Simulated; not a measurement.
Bond-angle distributions (per cent of the angles at each element, bins of 10°) of a relaxed model of amorphous silicon oxynitride (Si$_{24}$O$_{36}$N$_{8}$) at 2.30 g/cm³. These are PBE, scalar-relativistic without spin-orbit coupling (plane waves to 420 eV, PAW) values and carry that method's errors.

The cell was made by melting and quenching with the CHGNet potential and then relaxed with DFT. O and N atoms were pushed apart under 1.9 Å during the dynamics, to hinder bonds among them. The hot cell started wider than the set density and was brought back towards it in steps. It is the lowest in DFT energy of 2 quenches. It is a model cell: composition and starting density were chosen by hand, and all elements were melted together. No dispersion term was used. A short ab initio anneal came between quench and relaxation. Its density started from a set value of 2.36 and ended at 2.30 g/cm³. The quench (nominally 600 K/ps over its main leg) was far faster than any real one, so the model tends to hold more defects than a real film. One small periodic cell is one sample of the glass; other quenches scatter about these values. Volume and shape were free in the relaxation.

Cut-offs for bonds: Si-Si 2.60 Å, Si-O 1.96 Å, Si-N 2.20 Å, O-O 1.58 Å, O-N 1.64 Å, N-N 1.70 Å. Two cations that share two anions don't count as bonded, nor two that share one unless they lie closer than Si-Si 2.38 Å.

```
angle (°)  at Si  at O
---------  -----  ----
50-60          0     0
60-70          0     0
70-80          0     0
80-90          2     0
90-100         7     5
100-110       49     0
110-120       35    16
120-130        6    21
130-140        2    26
140-150        0     5
150-160        0    18
160-170        0     3
170-180        0     5
```

They go with these counts of neighbours within the cut-offs, cation contacts included: Si mean 4.0, most often 4; O mean 2.0, most often 2.
